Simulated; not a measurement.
The parent structure is ZnAu in the CsCl type structure (space group Pm-3m, No. 221; a = 3.187 Å; relaxed with 0.1 eV smearing). Axes: x, y, z lie along the cube axes.

The values are results of PBE, no spin-orbit coupling, not measurements.

The change: a pure shear with ε_xy = ε_yx = 0.0200; the atoms relax in the strained cell.

Q: What happens to the energy relative to the base?

A: The energy goes up by 3.7 meV/atom.

Q: How does this affect the stress?

A: The stress (xx, yy, zz, yz, xz, xy; compression positive) is (0.2, 0.2, 0.3, 0.0, 0.0, -1.8) GPa.

Whether these cells are dynamically stable was not tested.
